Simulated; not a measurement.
A periodic model of amorphous Ru20Si30:

```
Ru2Si3
1.0
    9.09923    -0.21719    -0.20585
   -0.21719     8.65521    -0.05346
   -0.20585    -0.05346     8.95545
Ru Si
20 30
Direct
  0.60680   0.49051   0.50329
  0.37654   0.84579   0.64405
  0.51853   0.68114   0.90495
  0.81883   0.15708   0.73894
  0.64044   0.61377   0.20194
  0.01381   0.09986   0.01487
  0.18877   0.06560   0.51337
  0.15604   0.39236   0.44378
  0.48812   0.19408   0.65420
  0.69835   0.97406   0.99030
  0.07481   0.41594   0.13465
  0.31300   0.67807   0.16312
  0.07462   0.86862   0.25994
  0.86283   0.02402   0.42675
  0.46438   0.15530   0.11337
  0.98557   0.67563   0.77043
  0.22949   0.48962   0.87545
  0.85061   0.37561   0.33482
  0.53690   0.00768   0.40848
  0.73894   0.45773   0.81673
  0.25197   0.30574   0.67575
  0.05414   0.16886   0.28961
  0.03878   0.60333   0.32932
  0.70180   0.69288   0.68423
  0.36575   0.23339   0.37562
  0.90780   0.43997   0.60155
  0.51471   0.87000   0.17192
  0.23980   0.25170   0.02225
  0.77136   0.70035   0.96313
  0.67568   0.77921   0.42212
  0.44820   0.99197   0.86914
  0.59319   0.35042   0.26471
  0.05678   0.67653   0.04997
  0.81991   0.84709   0.20501
  0.02343   0.83972   0.54953
  0.44212   0.45756   0.05249
  0.61211   0.23305   0.90169
  0.36958   0.55926   0.40755
  0.82088   0.45399   0.08036
  0.64162   0.95200   0.65138
  0.89886   0.91580   0.83587
  0.78335   0.14121   0.18538
  0.47412   0.47398   0.73043
  0.98472   0.35878   0.88001
  0.24639   0.77876   0.86052
  0.23980   0.96151   0.06967
  0.70439   0.22558   0.50902
  0.19926   0.60671   0.62456
  0.07474   0.10320   0.74183
  0.31644   0.84940   0.38192
```

Method: PBE, scalar-relativistic without spin-orbit coupling (plane waves to 420 eV, PAW). Neutral PBE cell, which sets pressure and energy (the geometry was relaxed on one k-point): sampling: a 2×2×2 Γ-centred mesh; Fermi-Dirac width 0.1 eV; no spin polarisation.

The cell was made by melting and quenching with the CHGNet potential and then relaxed with DFT. The hot cell started wider than the set density and was brought back towards it in steps. It is the lowest in DFT energy of 2 quenches. It is a model cell: composition and starting density were chosen by hand, and all elements were melted together. No dispersion term was used. Its density started from a set value of 6.65 and ended at 6.75 g/cm³. The quench (nominally 200 K/ps over its main leg) was far faster than any real one, so the model tends to hold more defects than a real film. Values belong to this one cell and scatter from quench to quench. Volume and shape were free in the relaxation.

**Question.** Give the spacing of the highest filled and lowest empty levels.

**Answer.** 
| Property | Result |
|---|---|
| Residual pressure after the relaxation, on a 2×2×2 Γ-centred mesh | 0.04 GPa |
| Largest Cartesian force component and largest stress component on that mesh (the relaxation ran on one k-point at (1/4, 1/4, 1/4)) | 0.20 eV/Å and 0.3 GPa |
| Gap on a 2×2×2 Γ-centred mesh (PBE) | none: filled and empty bands overlap by 0.11 eV, so the cell is metallic |

Cut-offs for bonds: Ru-Ru 3.54 Å, Ru-Si 3.06 Å, Si-Si 2.74 Å.
